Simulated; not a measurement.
Starting geometry of a relaxation of a model of amorphous Hf33O78 on silicon (001), as an ab initio quench left it, thermal displacements included (the thermostat lags, so the frame can be far hotter than the set 300 K). It is a model cell: composition and starting density were chosen by hand.

```yaml
crystal:
  lattice:
    - [10.94000, 0.00000, 0.00000]
    - [0.00000, 10.94000, 0.00000]
    - [0.00000, 0.00000, 22.97091]
  atoms:
    - { symbol: Si, position: [0.15716, 0.40978, 0.01289] }
    - { symbol: Si, position: [0.38690, 0.15531, 0.01042] }
    - { symbol: Si, position: [0.03359, 0.89664, 0.06934] }
    - { symbol: Si, position: [0.35885, 0.63529, 0.01366] }
    - { symbol: Si, position: [0.64733, 0.41964, 0.02023] }
    - { symbol: Si, position: [0.88864, 0.16393, 0.00547] }
    - { symbol: Si, position: [0.58403, 0.85411, 0.01976] }
    - { symbol: Si, position: [0.86695, 0.63787, 0.01690] }
    - { symbol: Si, position: [0.07914, 0.07878, 0.03069] }
    - { symbol: Si, position: [0.24255, 0.24235, 0.07182] }
    - { symbol: Si, position: [0.99262, 0.50141, 0.06674] }
    - { symbol: Si, position: [0.23935, 0.78748, 0.07518] }
    - { symbol: Si, position: [0.47574, 0.00733, 0.07223] }
    - { symbol: Si, position: [0.74727, 0.25615, 0.07523] }
    - { symbol: Si, position: [0.49077, 0.51999, 0.06987] }
    - { symbol: Si, position: [0.74001, 0.75524, 0.08076] }
    - { symbol: Si, position: [0.12495, 0.12495, 0.13212] }
    - { symbol: Si, position: [0.37495, 0.37495, 0.13212] }
    - { symbol: Si, position: [0.12495, 0.62495, 0.13212] }
    - { symbol: Si, position: [0.37495, 0.87495, 0.13212] }
    - { symbol: Si, position: [0.62495, 0.12495, 0.13212] }
    - { symbol: Si, position: [0.87495, 0.37495, 0.13212] }
    - { symbol: Si, position: [0.62495, 0.62495, 0.13212] }
    - { symbol: Si, position: [0.87495, 0.87495, 0.13212] }
    - { symbol: Si, position: [0.00000, 0.25000, 0.19163] }
    - { symbol: Si, position: [0.25000, 0.00000, 0.19163] }
    - { symbol: Si, position: [0.00000, 0.75000, 0.19163] }
    - { symbol: Si, position: [0.25000, 0.50000, 0.19163] }
    - { symbol: Si, position: [0.50000, 0.25000, 0.19163] }
    - { symbol: Si, position: [0.75000, 0.00000, 0.19163] }
    - { symbol: Si, position: [0.50000, 0.75000, 0.19163] }
    - { symbol: Si, position: [0.75000, 0.50000, 0.19163] }
    - { symbol: Si, position: [0.12495, 0.37495, 0.25119] }
    - { symbol: Si, position: [0.37495, 0.12495, 0.25119] }
    - { symbol: Si, position: [0.12495, 0.87495, 0.25119] }
    - { symbol: Si, position: [0.37495, 0.62495, 0.25119] }
    - { symbol: Si, position: [0.62495, 0.37495, 0.25119] }
    - { symbol: Si, position: [0.87495, 0.12495, 0.25119] }
    - { symbol: Si, position: [0.62495, 0.87495, 0.25119] }
    - { symbol: Si, position: [0.87495, 0.62495, 0.25119] }
    - { symbol: Si, position: [0.00000, 0.00000, 0.31074] }
    - { symbol: Si, position: [0.25000, 0.25000, 0.31074] }
    - { symbol: Si, position: [0.00000, 0.50000, 0.31074] }
    - { symbol: Si, position: [0.25000, 0.75000, 0.31074] }
    - { symbol: Si, position: [0.50000, 0.00000, 0.31074] }
    - { symbol: Si, position: [0.75000, 0.25000, 0.31074] }
    - { symbol: Si, position: [0.50000, 0.50000, 0.31074] }
    - { symbol: Si, position: [0.75000, 0.75000, 0.31074] }
    - { symbol: Si, position: [0.15743, 0.11682, 0.37444] }
    - { symbol: Si, position: [0.38776, 0.37993, 0.36784] }
    - { symbol: Si, position: [0.11530, 0.63173, 0.37375] }
    - { symbol: Si, position: [0.35362, 0.88374, 0.36511] }
    - { symbol: Si, position: [0.60720, 0.13712, 0.37428] }
    - { symbol: Si, position: [0.89750, 0.35698, 0.36574] }
    - { symbol: Si, position: [0.62765, 0.62867, 0.37561] }
    - { symbol: Si, position: [0.88628, 0.86942, 0.36740] }
    - { symbol: Si, position: [0.00293, 0.22307, 0.42670] }
    - { symbol: Si, position: [0.26588, 0.99346, 0.44145] }
    - { symbol: Si, position: [0.00180, 0.76209, 0.44045] }
    - { symbol: Si, position: [0.26356, 0.51309, 0.42370] }
    - { symbol: Si, position: [0.50561, 0.28406, 0.43639] }
    - { symbol: Si, position: [0.76690, 0.02633, 0.40924] }
    - { symbol: Si, position: [0.46776, 0.73958, 0.41485] }
    - { symbol: Si, position: [0.76368, 0.46814, 0.42598] }
    - { symbol: Hf, position: [0.65647, 0.66806, 0.63732] }
    - { symbol: Hf, position: [0.41411, 0.23520, 0.60848] }
    - { symbol: Hf, position: [0.38371, 0.30168, 0.77130] }
    - { symbol: Hf, position: [0.56479, 0.06585, 0.49792] }
    - { symbol: Hf, position: [0.29697, 0.78060, 0.50958] }
    - { symbol: Hf, position: [0.73070, 0.99794, 0.90567] }
    - { symbol: Hf, position: [0.64188, 0.98334, 0.64609] }
    - { symbol: Hf, position: [0.54978, 0.28344, 0.89628] }
    - { symbol: Hf, position: [0.75885, 0.78829, 0.77109] }
    - { symbol: Hf, position: [0.53173, 0.61812, 0.79023] }
    - { symbol: Hf, position: [0.31989, 0.55030, 0.64925] }
    - { symbol: Hf, position: [0.12162, 0.34698, 0.52380] }
    - { symbol: Hf, position: [0.32221, 0.85862, 0.64749] }
    - { symbol: Hf, position: [0.74617, 0.56254, 0.90789] }
    - { symbol: Hf, position: [0.85785, 0.09793, 0.54663] }
    - { symbol: Hf, position: [0.02337, 0.32114, 0.89084] }
    - { symbol: Hf, position: [0.98291, 0.99219, 0.81919] }
    - { symbol: Hf, position: [0.47844, 0.98856, 0.79928] }
    - { symbol: Hf, position: [0.70946, 0.36173, 0.53899] }
    - { symbol: Hf, position: [0.25638, 0.78929, 0.78056] }
    - { symbol: Hf, position: [0.71638, 0.16409, 0.78619] }
    - { symbol: Hf, position: [0.21597, 0.07502, 0.71991] }
    - { symbol: Hf, position: [0.37832, 0.91068, 0.92812] }
    - { symbol: Hf, position: [0.69445, 0.77626, 0.49380] }
    - { symbol: Hf, position: [0.99277, 0.58554, 0.82607] }
    - { symbol: Hf, position: [0.16604, 0.04335, 0.56173] }
    - { symbol: Hf, position: [0.26848, 0.51772, 0.88032] }
    - { symbol: Hf, position: [0.12259, 0.42620, 0.72911] }
    - { symbol: Hf, position: [0.95683, 0.90075, 0.65618] }
    - { symbol: Hf, position: [0.95434, 0.54057, 0.63979] }
    - { symbol: Hf, position: [0.61411, 0.41390, 0.68684] }
    - { symbol: Hf, position: [0.89259, 0.20094, 0.68509] }
    - { symbol: Hf, position: [0.04779, 0.77434, 0.93475] }
    - { symbol: O, position: [0.32636, 0.39104, 0.60189] }
    - { symbol: O, position: [0.93702, 0.71695, 0.63992] }
    - { symbol: O, position: [0.64049, 0.65347, 0.55004] }
    - { symbol: O, position: [0.00157, 0.77884, 0.02010] }
    - { symbol: O, position: [0.73898, 0.54202, 0.00128] }
    - { symbol: O, position: [0.34522, 0.12202, 0.78822] }
    - { symbol: O, position: [0.13471, 0.54593, 0.65742] }
    - { symbol: O, position: [0.32655, 0.62358, 0.81665] }
    - { symbol: O, position: [0.74372, 0.29146, 0.72349] }
    - { symbol: O, position: [0.08708, 0.74064, 0.80082] }
    - { symbol: O, position: [0.01672, 0.17986, 0.54854] }
    - { symbol: O, position: [0.04439, 0.09272, 0.68795] }
    - { symbol: O, position: [0.49193, 0.81834, 0.47943] }
    - { symbol: O, position: [0.51977, 0.08604, 0.58365] }
    - { symbol: O, position: [0.02594, 0.15026, 0.85518] }
    - { symbol: O, position: [0.52787, 0.84331, 0.63742] }
    - { symbol: O, position: [0.75377, 0.48829, 0.63868] }
    - { symbol: O, position: [0.90321, 0.88419, 0.74857] }
    - { symbol: O, position: [0.24916, 0.20081, 0.54271] }
    - { symbol: O, position: [0.31315, 0.91740, 0.56244] }
    - { symbol: O, position: [0.82397, 0.66998, 0.83669] }
    - { symbol: O, position: [0.56770, 0.35657, 0.58854] }
    - { symbol: O, position: [0.89466, 0.10947, 0.44766] }
    - { symbol: O, position: [0.82568, 0.04398, 0.63832] }
    - { symbol: O, position: [0.34357, 0.90624, 0.84536] }
    - { symbol: O, position: [0.80656, 0.50166, 0.49226] }
    - { symbol: O, position: [0.01194, 0.35108, 0.66990] }
    - { symbol: O, position: [0.36228, 0.62922, 0.44210] }
    - { symbol: O, position: [0.47638, 0.28035, 0.68973] }
    - { symbol: O, position: [0.67761, 0.63556, 0.73189] }
    - { symbol: O, position: [0.11643, 0.75636, 0.48642] }
    - { symbol: O, position: [0.62103, 0.42204, 0.93463] }
    - { symbol: O, position: [0.87720, 0.67386, 0.94807] }
    - { symbol: O, position: [0.21104, 0.24588, 0.73618] }
    - { symbol: O, position: [0.74359, 0.83680, 0.67477] }
    - { symbol: O, position: [0.87927, 0.74387, 0.48109] }
    - { symbol: O, position: [0.30500, 0.46109, 0.73156] }
    - { symbol: O, position: [0.31178, 0.70798, 0.71126] }
    - { symbol: O, position: [0.21694, 0.83798, 0.93970] }
    - { symbol: O, position: [0.71179, 0.18232, 0.51032] }
    - { symbol: O, position: [0.25507, 0.50849, 0.02363] }
    - { symbol: O, position: [0.55809, 0.80770, 0.79780] }
    - { symbol: O, position: [0.99003, 0.45918, 0.56286] }
    - { symbol: O, position: [0.92772, 0.28794, 0.96641] }
    - { symbol: O, position: [0.39936, 0.38065, 0.85424] }
    - { symbol: O, position: [0.81188, 0.05720, 0.97612] }
    - { symbol: O, position: [0.34974, 0.61571, 0.93455] }
    - { symbol: O, position: [0.34875, 0.92568, 0.72569] }
    - { symbol: O, position: [0.74629, 0.97756, 0.81413] }
    - { symbol: O, position: [0.97426, 0.53448, 0.74351] }
    - { symbol: O, position: [0.71327, 0.90122, 0.56663] }
    - { symbol: O, position: [0.08399, 0.60196, 0.90279] }
    - { symbol: O, position: [0.59069, 0.62179, 0.86811] }
    - { symbol: O, position: [0.51426, 0.57341, 0.65695] }
    - { symbol: O, position: [0.89416, 0.12923, 0.76742] }
    - { symbol: O, position: [0.29323, 0.10377, 0.63528] }
    - { symbol: O, position: [0.14616, 0.97064, 0.78657] }
    - { symbol: O, position: [0.45960, 0.78706, 0.99212] }
    - { symbol: O, position: [0.69781, 0.95570, 0.46279] }
    - { symbol: O, position: [0.55368, 0.22901, 0.81204] }
    - { symbol: O, position: [0.12797, 0.42661, 0.82885] }
    - { symbol: O, position: [0.41659, 0.03999, 0.45016] }
    - { symbol: O, position: [0.32545, 0.08125, 0.95847] }
    - { symbol: O, position: [0.54959, 0.43090, 0.77405] }
    - { symbol: O, position: [0.93138, 0.90272, 0.89815] }
    - { symbol: O, position: [0.72392, 0.17658, 0.87472] }
    - { symbol: O, position: [0.13828, 0.90418, 0.65525] }
    - { symbol: O, position: [0.62940, 0.39033, 0.44869] }
    - { symbol: O, position: [0.19880, 0.47932, 0.48724] }
    - { symbol: O, position: [0.62413, 0.89694, 0.95279] }
    - { symbol: O, position: [0.31354, 0.70162, 0.58950] }
    - { symbol: O, position: [0.52606, 0.03032, 0.88260] }
    - { symbol: O, position: [0.87803, 0.44630, 0.88066] }
    - { symbol: O, position: [0.83403, 0.26630, 0.60258] }
    - { symbol: O, position: [0.99317, 0.96163, 0.56327] }
    - { symbol: O, position: [0.49404, 0.23811, 0.97831] }
    - { symbol: O, position: [0.61155, 0.03816, 0.72852] }
    - { symbol: O, position: [0.17646, 0.37475, 0.93509] }
```

Method: PBE, scalar-relativistic without spin-orbit coupling (plane waves to 420 eV, PAW). Sampling: the zone centre alone; Fermi-Dirac width 0.05 eV; no spin polarisation. The cell may change along c alone.

Cut-offs for bonds: Si-Si 2.60 Å, Si-Hf 2.89 Å, Si-O 2.10 Å, Hf-Hf 3.34 Å, Hf-O 2.78 Å, O-O 1.58 Å. Two cations that share two anions don't count as bonded, nor two that share one unless they lie closer than Si-Si 2.38 Å, Si-Hf 2.81 Å, Hf-Hf 3.25 Å.

Problem. What does the relaxation do?

Solution. The energy falls by 104 meV/atom in 19 steps, and the largest force component goes from 3.87 to 0.030 eV/Å. Self-consistency was reached. The volume changes by +0.9 %, to 2773.5 Å³ (the energy change holds a step of up to some meV/atom where a fresh plane-wave basis is taken at the new cell). Stress components of up to 1.5 GPa stay. Mean coordination at one set of cut-offs (metal atoms count anions alone where O, N, F or Cl are present; crystal and film together): Si 3.98 to 4.00, Hf 5.91 to 5.88, O 2.87 to 2.87. A later run seeded with moments lost them.

Problem. How do the atoms move (Å, apart from the cell's own change and a common shift)?

Solution. 
```json
[
 {"atom": "O160", "dx": "0.24", "dy": "-0.79", "dz": "0.28"},
 {"atom": "Hf87", "dx": "-0.45", "dy": "-0.66", "dz": "0.14"},
 {"atom": "Hf90", "dx": "-0.26", "dy": "0.15", "dz": "0.74"},
 {"atom": "O107", "dx": "0.06", "dy": "-0.41", "dz": "-0.56"},
 {"atom": "O136", "dx": "-0.60", "dy": "0.20", "dz": "-0.12"},
 {"atom": "O100", "dx": "0.45", "dy": "0.31", "dz": "0.33"},
 {"atom": "O117", "dx": "-0.58", "dy": "0.04", "dz": "0.02"},
 {"atom": "O148", "dx": "-0.09", "dy": "0.52", "dz": "-0.17"},
 {"atom": "O161", "dx": "-0.25", "dy": "0.30", "dz": "-0.38"},
 {"atom": "Hf97", "dx": "-0.49", "dy": "0.10", "dz": "-0.20"},
 {"atom": "O118", "dx": "0.14", "dy": "0.45", "dz": "-0.19"},
 {"atom": "O149", "dx": "0.01", "dy": "0.37", "dz": "-0.33"},
 {"atom": "O129", "dx": "0.14", "dy": "-0.39", "dz": "0.26"},
 {"atom": "O133", "dx": "-0.26", "dy": "-0.11", "dz": "-0.39"},
 {"atom": "O110", "dx": "0.37", "dy": "-0.29", "dz": "0.02"},
 {"atom": "Si13", "dx": "0.45", "dy": "-0.01", "dz": "0.07"},
 {"atom": "O173", "dx": "-0.24", "dy": "-0.31", "dz": "-0.23"},
 {"atom": "O150", "dx": "0.20", "dy": "-0.40", "dz": "-0.03"},
 {"atom": "O98", "dx": "-0.44", "dy": "0.05", "dz": "-0.04"},
 {"atom": "Hf69", "dx": "-0.44", "dy": "-0.01", "dz": "-0.03"},
 {"atom": "O144", "dx": "-0.23", "dy": "0.34", "dz": "0.17"},
 {"atom": "Si52", "dx": "0.35", "dy": "-0.15", "dz": "-0.21"},
 {"atom": "Si53", "dx": "0.31", "dy": "0.11", "dz": "-0.29"},
 {"atom": "O169", "dx": "0.22", "dy": "0.28", "dz": "-0.24"},
 {"atom": "O153", "dx": "0.07", "dy": "-0.23", "dz": "0.34"},
 {"atom": "Si58", "dx": "0.22", "dy": "-0.21", "dz": "-0.27"},
 {"atom": "O147", "dx": "-0.33", "dy": "-0.20", "dz": "-0.11"},
 {"atom": "Si2", "dx": "0.09", "dy": "-0.38", "dz": "0.06"},
 {"atom": "Hf78", "dx": "0.00", "dy": "-0.37", "dz": "0.13"},
 {"atom": "O166", "dx": "0.21", "dy": "-0.27", "dz": "-0.18"},
 {"atom": "O162", "dx": "-0.16", "dy": "0.29", "dz": "-0.18"},
 {"atom": "Si41", "dx": "0.34", "dy": "0.09", "dz": "-0.13"},
 {"atom": "O102", "dx": "0.20", "dy": "-0.30", "dz": "0.09"},
 {"atom": "O175", "dx": "-0.24", "dy": "0.25", "dz": "0.13"},
 {"atom": "Hf89", "dx": "-0.23", "dy": "0.09", "dz": "-0.27"},
 {"atom": "O106", "dx": "-0.22", "dy": "-0.15", "dz": "-0.25"},
 {"atom": "O167", "dx": "0.29", "dy": "-0.20", "dz": "-0.04"},
 {"atom": "Hf88", "dx": "0.13", "dy": "0.24", "dz": "0.22"},
 {"atom": "O122", "dx": "0.07", "dy": "-0.34", "dz": "0.06"},
 {"atom": "O157", "dx": "-0.03", "dy": "0.31", "dz": "-0.16"},
 {"atom": "O109", "dx": "0.12", "dy": "0.09", "dz": "-0.30"},
 {"atom": "Hf72", "dx": "-0.04", "dy": "-0.33", "dz": "-0.06"},
 {"atom": "Hf81", "dx": "-0.17", "dy": "0.26", "dz": "-0.11"},
 {"atom": "Si62", "dx": "0.29", "dy": "0.16", "dz": "0.02"},
 {"atom": "O131", "dx": "-0.16", "dy": "0.13", "dz": "0.25"},
 {"atom": "Si56", "dx": "0.20", "dy": "0.23", "dz": "-0.11"},
 {"atom": "O142", "dx": "-0.28", "dy": "0.03", "dz": "0.14"},
 {"atom": "O170", "dx": "-0.01", "dy": "0.04", "dz": "-0.31"},
 {"atom": "O172", "dx": "-0.14", "dy": "-0.04", "dz": "0.28"},
 {"atom": "Hf76", "dx": "0.14", "dy": "-0.03", "dz": "0.28"},
 {"atom": "O128", "dx": "-0.29", "dy": "0.10", "dz": "-0.04"},
 {"atom": "O159", "dx": "-0.09", "dy": "-0.03", "dz": "0.29"},
 {"atom": "Hf73", "dx": "-0.09", "dy": "0.28", "dz": "-0.08"},
 {"atom": "Si3", "dx": "0.16", "dy": "-0.20", "dz": "-0.16"},
 {"atom": "O140", "dx": "0.27", "dy": "0.01", "dz": "0.11"},
 {"atom": "O152", "dx": "-0.06", "dy": "0.28", "dz": "-0.06"},
 {"atom": "Si59", "dx": "-0.15", "dy": "-0.11", "dz": "-0.22"},
 {"atom": "Si30", "dx": "0.28", "dy": "0.01", "dz": "-0.03"},
 {"atom": "O126", "dx": "-0.27", "dy": "-0.02", "dz": "-0.02"},
 {"atom": "Hf65", "dx": "-0.13", "dy": "0.13", "dz": "0.20"},
 {"atom": "Hf95", "dx": "-0.18", "dy": "-0.14", "dz": "-0.15"},
 {"atom": "Si46", "dx": "0.14", "dy": "0.08", "dz": "-0.21"},
 {"atom": "O143", "dx": "-0.11", "dy": "0.24", "dz": "0.00"},
 {"atom": "O116", "dx": "0.03", "dy": "-0.12", "dz": "0.23"},
 {"atom": "O125", "dx": "-0.09", "dy": "0.21", "dz": "0.14"},
 {"atom": "O130", "dx": "-0.20", "dy": "-0.17", "dz": "0.02"},
 {"atom": "Si12", "dx": "-0.02", "dy": "-0.21", "dz": "0.14"},
 {"atom": "O158", "dx": "-0.17", "dy": "0.17", "dz": "-0.08"},
 {"atom": "Si61", "dx": "0.18", "dy": "-0.14", "dz": "-0.09"},
 {"atom": "Hf83", "dx": "0.03", "dy": "0.06", "dz": "0.24"},
 {"atom": "O108", "dx": "0.07", "dy": "0.07", "dz": "0.22"},
 {"atom": "O101", "dx": "-0.18", "dy": "-0.05", "dz": "-0.16"},
 {"atom": "Hf86", "dx": "0.00", "dy": "0.02", "dz": "0.24"},
 {"atom": "O164", "dx": "0.01", "dy": "-0.17", "dz": "0.17"},
 {"atom": "Si38", "dx": "0.22", "dy": "0.04", "dz": "-0.06"},
 {"atom": "O156", "dx": "-0.01", "dy": "0.12", "dz": "-0.20"},
 {"atom": "Hf93", "dx": "-0.08", "dy": "-0.22", "dz": "0.02"},
 {"atom": "Si45", "dx": "0.20", "dy": "0.05", "dz": "-0.11"},
 {"atom": "O123", "dx": "-0.07", "dy": "-0.21", "dz": "0.07"},
 {"atom": "Si64", "dx": "-0.21", "dy": "-0.02", "dz": "0.08"},
 {"atom": "Hf66", "dx": "-0.23", "dy": "0.01", "dz": "-0.03"},
 {"atom": "Si10", "dx": "0.18", "dy": "0.02", "dz": "-0.13"},
 {"atom": "O104", "dx": "-0.09", "dy": "0.07", "dz": "0.19"},
 {"atom": "O163", "dx": "0.02", "dy": "0.22", "dz": "-0.03"},
 {"atom": "O119", "dx": "-0.16", "dy": "-0.11", "dz": "0.11"},
 {"atom": "Si39", "dx": "0.21", "dy": "0.03", "dz": "-0.04"},
 {"atom": "O105", "dx": "0.14", "dy": "0.14", "dz": "0.09"},
 {"atom": "O155", "dx": "0.08", "dy": "-0.16", "dz": "0.12"},
 {"atom": "O120", "dx": "0.05", "dy": "0.01", "dz": "0.21"},
 {"atom": "Si11", "dx": "0.18", "dy": "0.06", "dz": "0.09"},
 {"atom": "O115", "dx": "0.14", "dy": "0.12", "dz": "-0.10"},
 {"atom": "O99", "dx": "-0.18", "dy": "-0.10", "dz": "-0.06"},
 {"atom": "Si21", "dx": "0.20", "dy": "0.00", "dz": "0.05"},
 {"atom": "O151", "dx": "-0.14", "dy": "-0.11", "dz": "-0.09"},
 {"atom": "Si35", "dx": "0.11", "dy": "-0.01", "dz": "-0.17"},
 {"atom": "Hf91", "dx": "-0.17", "dy": "0.08", "dz": "0.04"},
 {"atom": "O138", "dx": "0.18", "dy": "-0.01", "dz": "-0.06"},
 {"atom": "Si18", "dx": "0.13", "dy": "-0.02", "dz": "-0.14"},
 {"atom": "Si63", "dx": "0.13", "dy": "-0.12", "dz": "0.09"},
 {"atom": "Hf67", "dx": "-0.01", "dy": "0.18", "dz": "0.04"},
 {"atom": "Si57", "dx": "0.08", "dy": "0.07", "dz": "0.15"},
 {"atom": "Si47", "dx": "0.17", "dy": "0.03", "dz": "-0.07"},
 {"atom": "O127", "dx": "-0.06", "dy": "0.15", "dz": "0.10"},
 {"atom": "Si55", "dx": "0.15", "dy": "-0.09", "dz": "-0.07"},
 {"atom": "Si28", "dx": "0.16", "dy": "-0.09", "dz": "-0.02"},
 {"atom": "O121", "dx": "-0.11", "dy": "0.08", "dz": "0.13"},
 {"atom": "O165", "dx": "-0.09", "dy": "-0.06", "dz": "0.14"},
 {"atom": "Si37", "dx": "0.11", "dy": "0.05", "dz": "-0.13"},
 {"atom": "Si24", "dx": "0.12", "dy": "-0.13", "dz": "-0.01"},
 {"atom": "O135", "dx": "0.04", "dy": "0.02", "dz": "-0.18"},
 {"atom": "Si22", "dx": "0.13", "dy": "0.12", "dz": "0.02"},
 {"atom": "Si48", "dx": "0.15", "dy": "0.07", "dz": "0.08"},
 {"atom": "Si6", "dx": "0.03", "dy": "0.11", "dz": "0.14"},
 {"atom": "O112", "dx": "0.01", "dy": "0.16", "dz": "0.07"},
 {"atom": "Si25", "dx": "0.15", "dy": "0.06", "dz": "-0.06"},
 {"atom": "Hf85", "dx": "-0.16", "dy": "-0.04", "dz": "-0.06"},
 {"atom": "O154", "dx": "-0.12", "dy": "-0.11", "dz": "0.06"},
 {"atom": "Si54", "dx": "-0.12", "dy": "-0.01", "dz": "0.12"},
 {"atom": "O137", "dx": "-0.04", "dy": "0.12", "dz": "0.11"},
 {"atom": "O145", "dx": "-0.04", "dy": "-0.01", "dz": "0.16"},
 {"atom": "Hf94", "dx": "-0.08", "dy": "-0.14", "dz": "0.01"},
 {"atom": "Si42", "dx": "0.15", "dy": "0.00", "dz": "0.07"},
 {"atom": "Si17", "dx": "0.12", "dy": "0.08", "dz": "-0.07"},
 {"atom": "O103", "dx": "0.14", "dy": "0.07", "dz": "-0.03"},
 {"atom": "Hf80", "dx": "-0.15", "dy": "0.03", "dz": "0.05"},
 {"atom": "O174", "dx": "-0.14", "dy": "0.02", "dz": "0.06"},
 {"atom": "O146", "dx": "0.13", "dy": "0.06", "dz": "0.05"},
 {"atom": "Si20", "dx": "0.12", "dy": "0.09", "dz": "0.03"},
 {"atom": "Si7", "dx": "0.12", "dy": "-0.04", "dz": "-0.09"},
 {"atom": "O113", "dx": "-0.14", "dy": "-0.04", "dz": "0.02"},
 {"atom": "Si19", "dx": "0.10", "dy": "-0.06", "dz": "0.10"},
 {"atom": "Si33", "dx": "0.14", "dy": "-0.03", "dz": "0.02"},
 {"atom": "Hf79", "dx": "0.00", "dy": "0.05", "dz": "0.14"},
 {"atom": "Hf96", "dx": "0.03", "dy": "0.08", "dz": "-0.12"},
 {"atom": "Hf75", "dx": "-0.13", "dy": "0.04", "dz": "-0.05"},
 {"atom": "Si27", "dx": "0.03", "dy": "-0.13", "dz": "0.07"},
 {"atom": "O114", "dx": "-0.11", "dy": "0.06", "dz": "-0.07"},
 {"atom": "O171", "dx": "-0.13", "dy": "0.00", "dz": "-0.07"},
 {"atom": "Si40", "dx": "0.06", "dy": "-0.04", "dz": "0.12"},
 {"atom": "Si8", "dx": "0.01", "dy": "-0.01", "dz": "0.14"},
 {"atom": "Hf74", "dx": "-0.05", "dy": "0.05", "dz": "0.12"},
 {"atom": "Si32", "dx": "0.11", "dy": "0.09", "dz": "0.00"},
 {"atom": "Si26", "dx": "0.10", "dy": "0.08", "dz": "-0.05"},
 {"atom": "Hf71", "dx": "-0.13", "dy": "0.02", "dz": "-0.05"},
 {"atom": "Si51", "dx": "0.00", "dy": "-0.08", "dz": "-0.11"},
 {"atom": "Si44", "dx": "-0.04", "dy": "-0.05", "dz": "-0.12"},
 {"atom": "Si43", "dx": "0.05", "dy": "-0.12", "dz": "0.02"},
 {"atom": "Hf82", "dx": "-0.10", "dy": "-0.08", "dz": "0.03"},
 {"atom": "Si29", "dx": "0.11", "dy": "0.02", "dz": "-0.07"},
 {"atom": "O139", "dx": "0.09", "dy": "0.07", "dz": "-0.06"},
 {"atom": "Si5", "dx": "0.02", "dy": "-0.13", "dz": "0.01"},
 {"atom": "Si34", "dx": "0.12", "dy": "0.05", "dz": "-0.02"},
 {"atom": "Si14", "dx": "0.09", "dy": "0.07", "dz": "0.05"},
 {"atom": "Hf70", "dx": "0.02", "dy": "0.12", "dz": "0.02"},
 {"atom": "Si60", "dx": "0.05", "dy": "0.10", "dz": "-0.05"},
 {"atom": "Hf84", "dx": "-0.10", "dy": "-0.06", "dz": "-0.05"},
 {"atom": "O168", "dx": "-0.10", "dy": "-0.05", "dz": "-0.04"},
 {"atom": "O111", "dx": "-0.01", "dy": "0.07", "dz": "0.09"},
 {"atom": "Si15", "dx": "0.09", "dy": "-0.03", "dz": "0.06"},
 {"atom": "O134", "dx": "-0.06", "dy": "0.02", "dz": "-0.09"},
 {"atom": "O132", "dx": "-0.09", "dy": "0.03", "dz": "0.04"},
 {"atom": "Hf92", "dx": "-0.05", "dy": "-0.02", "dz": "0.09"},
 {"atom": "Si31", "dx": "0.06", "dy": "0.06", "dz": "0.06"},
 {"atom": "Hf77", "dx": "0.00", "dy": "-0.08", "dz": "-0.06"},
 {"atom": "O124", "dx": "-0.05", "dy": "-0.04", "dz": "0.07"},
 {"atom": "Si1", "dx": "0.07", "dy": "-0.04", "dz": "0.05"},
 {"atom": "Si23", "dx": "0.01", "dy": "0.03", "dz": "0.08"},
 {"atom": "Hf68", "dx": "-0.02", "dy": "0.06", "dz": "0.06"},
 {"atom": "Si4", "dx": "-0.02", "dy": "0.03", "dz": "0.07"},
 {"atom": "Si36", "dx": "0.07", "dy": "-0.02", "dz": "-0.01"},
 {"atom": "Si16", "dx": "-0.01", "dy": "0.00", "dz": "-0.07"},
 {"atom": "Si9", "dx": "0.00", "dy": "0.01", "dz": "0.07"},
 {"atom": "Si49", "dx": "-0.06", "dy": "-0.02", "dz": "0.01"},
 {"atom": "Si50", "dx": "0.04", "dy": "0.02", "dz": "0.02"},
 {"atom": "O141", "dx": "0.02", "dy": "0.00", "dz": "0.00"}
]
```
